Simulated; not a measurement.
The reference is BeTe in the zinc blende structure (space group F-43m, No. 216; a = 5.664 Å). Axes: x, y, z lie along the cube axes.

The change: the cell is stretched by 5.20 % along z with no lateral relaxation; the atoms relax in the strained cell.

Levels (PAW): PBE (420 eV, without spin-orbit coupling); r2SCAN (500 eV, no spin-orbit coupling); HSE06 (420 eV, scalar-relativistic without spin-orbit coupling); PBE+SOC (420 eV, with spin-orbit coupling).

At the geometry relaxed with PBE, these levels gave the following band gaps, in shuffled order: (a) 2.62 eV, (b) 1.95 eV, (c) 2.30 eV, (d) 1.66 eV.

Q: Match each gap to its level.

A: (a) HSE06; (b) PBE; (c) r2SCAN; (d) PBE+SOC.

Single points use the geometry relaxed with PBE. The hybrid gap comes from the SCF mesh plus the semilocal run's edge points and a few special points and is an upper bound. The spin-orbit shifts are approximate. With Te present, leaving out spin-orbit coupling can change the band edges. Whether these cells are dynamically stable was not tested.
